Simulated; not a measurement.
**Effective masses and thermopower of KNbO₃ (Pm-3m)**

```
KNbO3
1.0
    3.98649     0.00000     0.00000
    0.00000     3.98649     0.00000
    0.00000     0.00000     3.98649
K Nb O
1 1 3
Cartesian
  0.00000   0.00000   0.00000
  1.99324   1.99324   1.99324
  0.00000   1.99324   1.99324
  1.99324   0.00000   1.99324
  1.99324   1.99324   0.00000
```

Calculation: PBEsol with spin-orbit coupling, rigid bands (plane waves, PAW). Geometry: cell and atoms relaxed with PBEsol.

band gap: 1.49 eV
electron conductivity mass (300 K, dilute): 0.46 mₑ
hole conductivity mass (300 K, dilute): 2.0 mₑ
effective density of states N_c (300 K): 2.6e19 cm⁻³
effective density of states N_v (300 K): 4.1e20 cm⁻³
density-of-states mass, electrons: 1.02 mₑ
density-of-states mass, holes: 6.4 mₑ
Seebeck coefficient, n-type 1e19 cm⁻³, 300 K: -349 μV/K
best n-type power factor at 300 K for τ = 10 fs (best axis; densities from 1e16 to 1e21 cm⁻³ tried, whether or not they can be reached): 26 μW/(cm·K²) at 3e20 cm⁻³
Seebeck coefficient, p-type 1e19 cm⁻³, 300 K: 553 μV/K

Rigid bands; masses and Seebeck coefficients take one relaxation time τ for all states and one kind of carrier; polarons and phonon drag are left out.

KNbO3 (Pm-3m): a high-temperature phase held by its symmetry.
